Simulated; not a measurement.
A structure of CsPbCl3/CsPbBr3 cubic perovskite (001) superlattice Cs4Pb4Br5Cl7 on CsPbBr3, with like interfaces (CsPbCl3 and CsPbBr3 held in this type, which need not be the stable form; untilted and non-polar, as the cell's symmetry holds it, where a distortion can lie lower) off equilibrium:

```yaml
crystal:
  lattice:
    - [6.00000, 0.00000, 0.00000]
    - [0.00000, 6.00000, 0.00000]
    - [0.00000, 0.00000, 45.93450]
  atoms:
    - { symbol: Cs, position: [0.00000, 0.00000, 0.06031] }
    - { symbol: Cl, position: [0.50000, 0.50000, 0.06031] }
    - { symbol: Pb, position: [0.50000, 0.50000, 0.12063] }
    - { symbol: Cl, position: [0.50000, 0.00000, 0.12063] }
    - { symbol: Cl, position: [0.00000, 0.50000, 0.12063] }
    - { symbol: Cs, position: [0.00000, 0.00000, 0.18094] }
    - { symbol: Cl, position: [0.50000, 0.50000, 0.18094] }
    - { symbol: Pb, position: [0.50000, 0.50000, 0.24126] }
    - { symbol: Cl, position: [0.50000, 0.00000, 0.24126] }
    - { symbol: Cl, position: [0.00000, 0.50000, 0.24126] }
    - { symbol: Cs, position: [0.00000, 0.00000, 0.30157] }
    - { symbol: Cl, position: [0.50000, 0.50000, 0.30157] }
    - { symbol: Pb, position: [0.50000, 0.50000, 0.36188] }
    - { symbol: Cl, position: [0.50000, 0.00000, 0.36188] }
    - { symbol: Cl, position: [0.00000, 0.50000, 0.36188] }
    - { symbol: Cs, position: [0.00000, 0.00000, 0.42220] }
    - { symbol: Cl, position: [0.50000, 0.50000, 0.42220] }
    - { symbol: Pb, position: [0.50000, 0.50000, 0.48251] }
    - { symbol: Cl, position: [0.50000, 0.00000, 0.48251] }
    - { symbol: Cl, position: [0.00000, 0.50000, 0.48251] }
    - { symbol: Cs, position: [0.00000, 0.00000, 0.54533] }
    - { symbol: Br, position: [0.50000, 0.50000, 0.54533] }
    - { symbol: Pb, position: [0.50000, 0.50000, 0.61064] }
    - { symbol: Br, position: [0.50000, 0.00000, 0.61064] }
    - { symbol: Br, position: [0.00000, 0.50000, 0.61064] }
    - { symbol: Cs, position: [0.00000, 0.00000, 0.67595] }
    - { symbol: Br, position: [0.50000, 0.50000, 0.67595] }
    - { symbol: Pb, position: [0.50000, 0.50000, 0.74126] }
    - { symbol: Br, position: [0.50000, 0.00000, 0.74126] }
    - { symbol: Br, position: [0.00000, 0.50000, 0.74126] }
    - { symbol: Cs, position: [0.00000, 0.00000, 0.80657] }
    - { symbol: Br, position: [0.50000, 0.50000, 0.80657] }
    - { symbol: Pb, position: [0.50000, 0.50000, 0.87188] }
    - { symbol: Br, position: [0.50000, 0.00000, 0.87188] }
    - { symbol: Br, position: [0.00000, 0.50000, 0.87188] }
    - { symbol: Cs, position: [0.00000, 0.00000, 0.93719] }
    - { symbol: Br, position: [0.50000, 0.50000, 0.93719] }
    - { symbol: Pb, position: [0.50000, 0.50000, 0.00000] }
    - { symbol: Cl, position: [0.50000, 0.00000, 0.00000] }
    - { symbol: Cl, position: [0.00000, 0.50000, 0.00000] }
```

Computed with PBE (plane waves to 420 eV, PAW). No spin–orbit coupling. Its k-point mesh 4×4×1, Fermi–Dirac width 0.01 eV.

Question: What forces act on the atoms (eV/Å, in the order given), and what is the pressure?

Answer: 
| atom | Fx | Fy | Fz |
|---|---|---|---|
| Cs1 | 0.000 | 0.000 | -0.012 |
| Cl2 | 0.000 | 0.000 | -0.021 |
| Pb3 | 0.000 | 0.000 | 0.001 |
| Cl4 | 0.000 | 0.000 | 0.002 |
| Cl5 | 0.000 | 0.000 | 0.002 |
| Cs6 | 0.000 | 0.000 | -0.001 |
| Cl7 | 0.000 | 0.000 | -0.002 |
| Pb8 | 0.000 | 0.000 | 0.000 |
| Cl9 | 0.000 | 0.000 | 0.000 |
| Cl10 | 0.000 | 0.000 | 0.000 |
| Cs11 | 0.000 | 0.000 | 0.001 |
| Cl12 | 0.000 | 0.000 | 0.002 |
| Pb13 | 0.000 | 0.000 | -0.001 |
| Cl14 | 0.000 | 0.000 | -0.002 |
| Cl15 | 0.000 | 0.000 | -0.002 |
| Cs16 | 0.000 | 0.000 | 0.012 |
| Cl17 | 0.000 | 0.000 | 0.021 |
| Pb18 | 0.000 | 0.000 | -0.108 |
| Cl19 | 0.000 | 0.000 | -0.003 |
| Cl20 | 0.000 | 0.000 | -0.003 |
| Cs21 | 0.000 | 0.000 | -0.053 |
| Br22 | 0.000 | 0.000 | 0.375 |
| Pb23 | 0.000 | 0.000 | 0.027 |
| Br24 | 0.000 | 0.000 | -0.002 |
| Br25 | 0.000 | 0.000 | -0.002 |
| Cs26 | 0.000 | 0.000 | 0.001 |
| Br27 | 0.000 | 0.000 | 0.000 |
| Pb28 | 0.000 | 0.000 | 0.000 |
| Br29 | 0.000 | 0.000 | 0.000 |
| Br30 | 0.000 | 0.000 | 0.000 |
| Cs31 | 0.000 | 0.000 | -0.001 |
| Br32 | 0.000 | 0.000 | 0.000 |
| Pb33 | 0.000 | 0.000 | -0.027 |
| Br34 | 0.000 | 0.000 | 0.002 |
| Br35 | 0.000 | 0.000 | 0.002 |
| Cs36 | 0.000 | 0.000 | 0.053 |
| Br37 | 0.000 | 0.000 | -0.375 |
| Pb38 | 0.000 | 0.000 | 0.108 |
| Cl39 | 0.000 | 0.000 | 0.003 |
| Cl40 | 0.000 | 0.000 | 0.003 |

Pressure: -0.42 GPa.
